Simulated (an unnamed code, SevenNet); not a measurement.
# How well does each level of theory give the elastic constant C44 of tetragonal perovskite PbTiO3?

Reference value: 69 GPa (measured, room temperature, not corrected to a static lattice; as tabulated in arXiv:0803.1729).

What do SevenNet-l3i5, LDA, PBE, r²SCAN, PBE0 give, and how far is each from the reference?


| level (code) | value (GPa) | cell (Å³/atom) | difference (%) |
|---|---|---|---|
| SevenNet-l3i5 | 28.9 | 14.14 | -58 |
| LDA (unnamed code) | 61.7 | 12.05 | -10.6 |
| PBE (unnamed code) | 32.7 | 14.10 | -53 |
| r²SCAN (unnamed code) | 51.2 | 13.25 | -26 |
| PBE0 (unnamed code) | 44.6 | 13.54 | -35 |

Leaving aside SevenNet-l3i5 (a potential trained on PBE and PBE+U data): Closest of the ranked levels: LDA (-10.6 %). Among them PBE (-53 %) misses by most. All 4 levels lie below the reference. PBE overstretches the tetragonal cell (a = 3.84 Å, c = 4.78 Å, against 3.85 and 4.05 Å in LDA), and its C44 is that of this too elongated cell.

The reference isn't brought to a static lattice, while the calculations are for one, so the differences are not the levels' errors alone. A static lattice is as a rule stiffer than a warm one, by over a tenth in soft solids.  Density-functional levels without +SOC have no spin–orbit coupling. SevenNet-l3i5 relaxes to nearly the same elongated cell as PBE (a = 3.84 Å, c = 4.79 Å). Each level is taken at its own relaxed cell. Cutoffs differ between the levels. The unnamed code's density-functional and Hartree–Fock values are scalar-relativistic unless marked +SOC, with PAW data made under PBE.

Machine-learned potentials (SevenNet-l3i5) are trained on DFT data: a solid inside that data is no test of them.

Differences are worked out from the printed values.

The unnamed code is a program for electronic structure.
